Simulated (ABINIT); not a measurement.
Input and output of a self-consistent single point for GaAs (F-43m, 2 atoms in the cell) (ABINIT)

Level of theory: PBEsol, norm-conserving pseudopotentials (PseudoDojo nc-sr-04 PBEsol standard) (plane waves; ABINIT).

The input file:

```
# GaAs, PseudoDojo nc-sr-04 PBEsol standard
pp_dirpath "./"
pseudos "Ga.upf, As.upf"
acell 3*1.0 Angstrom
rprim
         0.0000000000    2.8391250000    2.8391250000
         2.8391250000    0.0000000000    2.8391250000
         2.8391250000    2.8391250000    0.0000000000
natom 2
ntypat 2
znucl 31 33
typat 1 2
xred
         0.0000000000    0.0000000000    0.0000000000
         0.2500000000    0.2500000000    0.2500000000
ecut 42
occopt 3
tsmear 0.02 eV
nband 19
kptopt 1
ngkpt 4 4 4
nshiftk 1
shiftk 0 0 0
nstep 80
toldfe 1.0e-09
prtwf 0
prtden 0
enunit 1
```

The program printed (abridged):

```
 Symmetries : space group F-4 3 m (#216); Bravais cF (face-center cubic)

 -outvars: echo values of preprocessed input variables --------
            acell      1.8897261329E+00  1.8897261329E+00  1.8897261329E+00 Bohr
             ecut      4.20000000E+01 Hartree
           enunit           1
              ixc     -116133
         kptrlatt        4    0    0      0    4    0      0    0    4
          kptrlen      3.03499774E+01
            natom           2
            nband          19
            ngfft          48      48      48
             nkpt           8
            nstep          80
             nsym          24
           ntypat           2
           occopt           3
            rprim      0.0000000000E+00  2.8391250000E+00  2.8391250000E+00
                       2.8391250000E+00  0.0000000000E+00  2.8391250000E+00
                       2.8391250000E+00  2.8391250000E+00  0.0000000000E+00
          spgroup         216
           toldfe      1.00000000E-09 Hartree
           tsmear      7.34986508E-04 Hartree
            typat      1  2
             xred      0.0000000000E+00  0.0000000000E+00  0.0000000000E+00
                       2.5000000000E-01  2.5000000000E-01  2.5000000000E-01
            znucl       31.00000   33.00000

== DATASET  1 ==================================================================

 Real(R)+Recip(G) space primitive vectors, cartesian coordinates (Bohr,Bohr^-1):
 R(1)=  0.0000000  5.3651687  5.3651687  G(1)= -0.0931937  0.0931937  0.0931937
 R(2)=  5.3651687  0.0000000  5.3651687  G(2)=  0.0931937 -0.0931937  0.0931937
 R(3)=  5.3651687  5.3651687  0.0000000  G(3)=  0.0931937  0.0931937 -0.0931937
 Unit cell volume ucvol=  3.0887314E+02 bohr^3
 Angles (23,13,12)=  6.00000000E+01  6.00000000E+01  6.00000000E+01 degrees

 getcut: wavevector=  0.0000  0.0000  0.0000  ngfft=  48  48  48
         ecut(hartree)=     42.000   => boxcut(ratio)=   2.16847

12 -116133 2 -1 1902                          pspcod,pspxc,lmax,lloc,mmax
     nproj     2     2     2

12 -116133 2 -1 1342                          pspcod,pspxc,lmax,lloc,mmax
     nproj     2     2     2

   1.49243482E+03                                ecore*ucvol(ha*bohr**3)

_setup2: Arith. and geom. avg. npw (full set) are    4013.172    4013.149

--- !BeginCycle
solver: {iscf: 7, nstep: 80, nline: 4, wfoptalg: 0, }
tolerances: {toldfe: 1.00E-09, }
...

     iter   Etot(hartree)      deltaE(h)  residm     vres2
 ETOT  1  -179.52320332114    -1.795E+02 7.923E-01 2.318E+03
 ETOT  2  -181.95066348990    -2.427E+00 2.769E-02 3.201E+03
 ETOT  3  -182.23957733046    -2.889E-01 5.555E-02 5.617E+02
 ETOT  4  -182.27066791912    -3.109E-02 7.308E-03 2.794E+02
 ETOT  5  -182.29788864980    -2.722E-02 1.973E-03 2.573E+01
 ETOT  6  -182.30066944907    -2.781E-03 5.195E-04 9.533E-02
 ETOT  7  -182.30064775354     2.170E-05 5.667E-05 2.818E-01
 ETOT  8  -182.30067931636    -3.156E-05 1.461E-04 5.742E-03
 ETOT  9  -182.30067995477    -6.384E-07 1.783E-05 1.079E-06
 ETOT 10  -182.30067995563    -8.635E-10 4.613E-05 2.581E-08
 ETOT 11  -182.30067995564    -7.304E-12 6.600E-06 3.696E-09

 At SCF step   11, etot is converged :
  for the second time, diff in etot=  7.304E-12 < toldfe=  1.000E-09

 Cartesian components of stress tensor (hartree/bohr^3)
  sigma(1 1)=  1.30640985E-05  sigma(3 2)=  0.00000000E+00
  sigma(2 2)=  1.30640985E-05  sigma(3 1)=  0.00000000E+00
  sigma(3 3)=  1.30640985E-05  sigma(2 1)=  0.00000000E+00

 ----iterations are completed or convergence reached----

 reduced coordinates (array xred) for    2 atoms
       0.000000000000      0.000000000000      0.000000000000
       0.250000000000      0.250000000000      0.250000000000
 cartesian forces (eV/Angstrom) at end:
    1     -0.00000000000000    -0.00000000000000     0.00000000000000
    2      0.00000000000000     0.00000000000000    -0.00000000000000
 frms,max,avg= 4.9417522E-27 7.7422378E-27   0.000E+00  0.000E+00  0.000E+00 e/A
 length scales=  1.889726132886  1.889726132886  1.889726132886 bohr
              =  1.000000000000  1.000000000000  1.000000000000 angstroms
 Fermi (or HOMO) energy (eV) =   4.01380   Average Vxc (eV)= -10.09728
 Eigenvalues (   eV  ) for nkpt=   8  k points:
 kpt#   1, nband= 19, wtk=  0.01563, kpt=  0.0000  0.0000  0.0000 (reduced coord)
 -31.31371  -31.31371  -31.31371  -31.30454  -31.30454  -11.00374  -11.00374  -11.00374
 -10.93020  -10.93020   -8.82595    3.83776    3.83776    3.83776    4.16785    7.50496
   7.50496    7.50496   11.18691
 prteigrs : prtvol=0 or 1, do not print more k-points.

--- !EnergyTerms
comment             : Components of total free energy in Hartree
kinetic             :  1.38812085605410E+02
hartree             :  5.76057701208465E+01
xc                  : -4.42317144064969E+01
Ewald energy        : -9.87476257147045E+01
psp_core            :  4.83186986145555E+00
local_psp           : -1.50278967463773E+02
non_local_psp       : -9.02920977665262E+01
internal            : -1.82300679763789E+02
'-kT*entropy'       : -1.91850443539155E-07
total_energy        : -1.82300679955640E+02
total_energy_eV     : -4.96065378021192E+03
band_energy         : -1.59548257327399E+01
...

-Cartesian components of stress tensor (GPa)         [Pressure= -3.8436E-01 GPa]
- sigma(1 1)=  3.84358984E-01  sigma(3 2)=  0.00000000E+00
- sigma(2 2)=  3.84358984E-01  sigma(3 1)=  0.00000000E+00
- sigma(3 3)=  3.84358984E-01  sigma(2 1)=  0.00000000E+00

 Calculation completed.
```

The run converged in 11 iterations.

The starting cell has typed, rounded lattice constants, without a prior relaxation at this level. Its lattice was rescaled by up to half a per cent.
